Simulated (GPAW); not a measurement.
GPAW 25.7.0, DFT, PBE, plane waves, PAW datasets of gpaw-data 1.0.1: SiO2 (from the phase in space group 15, mp-557837) (O8Si4), 12 atoms. Basis and mesh were picked for this test and aren't claimed converged.

| Property | Result |
|---|---|
| cell | 5.08, 5.08, 8.72 Å; 109.7, 109.7, 57.4° |
| task | scf |
| mode.name | pw |
| mode.ecut | 500 eV |
| xc | PBE |
| k mesh | 4×4×2 |
| kpts.gamma | true |
| occupations.name | fermi-dirac |
| occupations.width | 0.001 eV |
| convergence.density (electrons an electron) | 1e-05 |
| maxiter | 150 |
| parallel.kpt | 2 |
| parallel.band | 1 |
| parallel.domain | 1 |
| parallel.sl_auto | false |
| parallel.augment_grids | true |
| mixer.backend | pulay (default) |
| mixer.method | separate (default) |
| mixer.beta | 0.05 (default) |
| mixer.nmaxold | 5 (default) |
| mixer.weight | 50 (default) |
| convergence.eigenstates (eV² an electron) | 4e-08 (default) |
| convergence.energy (eV an electron) | 0.0005 (default) |
| k-points after symmetry (base settings) | 20 |
| bands (base settings) | 43 |
| electrons (base settings) | 64 |
| plane waves (base settings) | 4460 |
| coarse grid (base settings) | 27*27*45 |
| symmetry operations (base settings) | 2 |

One run each.

All on 2 ranks. Base settings, kept where nothing else is said: eigensolver.name = dav (default), eigensolver.niter = 2 (default) (eigensolver.blocksize, basis not set). The settings tried:
- eigensolver.niter = 4
- eigensolver.name = cg
- basis = sz(dzp)
- eigensolver.name = rmm-diis, eigensolver.blocksize = 1, eigensolver.niter = 3 (default)
- the base settings
- eigensolver.name = cg, eigensolver.niter = 4
- eigensolver.niter = 1
- eigensolver.name = rmm-diis, eigensolver.niter = 1
- eigensolver.name = rmm-diis, eigensolver.blocksize = 32, eigensolver.niter = 3 (default)
- eigensolver.name = rmm-diis, eigensolver.niter = 3 (default)

**Question.** Predict which of these converge in the fewest SCF iterations.

**Answer.** Fewest SCF iterations, with those close behind: eigensolver.niter = 4 (21); basis = sz(dzp) (23). Most among those that reach the base run's result: eigensolver.name = cg (43). All converged.

```csv
setting,SCF iterations,end
eigensolver.niter = 4,21,converged
basis = sz(dzp),23,converged
"eigensolver.name = rmm-diis, eigensolver.niter = 3 (default)",26,converged
"eigensolver.name = rmm-diis, eigensolver.blocksize = 32, eigensolver.niter = 3 (default)",26,converged
"eigensolver.name = rmm-diis, eigensolver.blocksize = 1, eigensolver.niter = 3 (default)",26,converged
the base settings,29,converged
eigensolver.niter = 1,29,converged
"eigensolver.name = rmm-diis, eigensolver.niter = 1",29,converged
"eigensolver.name = cg, eigensolver.niter = 4",34,converged
eigensolver.name = cg,43,converged
```

An iteration's cost differs between solvers, so these counts don't give the time.
